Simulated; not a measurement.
CdSe: band gap against strain

CdSe (wurtzite, P6_3mc, 27.112 Å³/atom and stress up to 0.01 GPa in the relaxed cell, c along z) under a strain ε along c (axis z), the other axes held. LDA in a plane-wave DFT program (PAW, default set), 420 eV, 9×9×5 Γ-centred mesh, Fermi-Dirac smearing 0.05 eV; ions are relaxed, or left where forces stay under 0.02 eV/Å, within the symmetry of each cell. Gaps are the smallest over the k-mesh and a band path, without spin-orbit coupling; in all rows the valence edge lies at Γ and the conduction edge at Γ.

Here s stands for strain and Eg for gap.

| strain (%) | gap (eV) |
|---|---|
| -3.00 | ? |
| -1.80 | 0.530 |
| -1.20 | 0.510 |
| -0.60 | 0.486 |
| 0.00 | 0.462 |

Using a straight line, estimate the missing Eg at s = -3.00 from the other rows, showing the fit.

Means: s -0.90000, Eg 0.4970. About the means, the sum of products is -0.068400 and the sum of squares of s is 1.8000; the slope is their ratio. Least squares gives Eg = 0.4628 - 0.03800·s. Residuals (row less fit): -0.0012, 0.0016, 0.0004, -0.0008; standard error 0.0015 (degrees of freedom: 2). Over these rows the gap moves by -3.8 ± 0.1 eV per unit strain. At the withheld row, Eg = 0.4628 - 0.03800 × (-3.0) = 0.5768 eV. The calculation gives 0.536 eV, 0.0408 eV below the prediction (55.1 % of the range of Eg in the table). The row lies outside the fitted rows, so this is an extrapolation. From the scatter of the fitted rows alone, a prediction at this place has a standard error of 0.0030 eV, so the miss is 13.6 times that.

The gap climbs steadily up to -1.80 % and hardly at all from there to -3.00 %, which points to a kink rather than smooth curvature. In wurtzite crystals, compression along c raises the valence state of p_z character relative to the p_x, p_y pair; once they cross, the valence edge is still at Γ but has another character, and the gap follows another slope. A line fitted before the crossing can't foresee this. Spin-orbit coupling is left out, which can shift this property for CdSe. Rows are the converged runs of the series near zero and its far end; series whose fitted rows scatter by over a few per cent of the range, as at a crossing or softening among them, aren't shown in this form, nor equations of state whose B0' disagrees with the runs' pressures. Most that stay on the fit to the last digits aren't either.
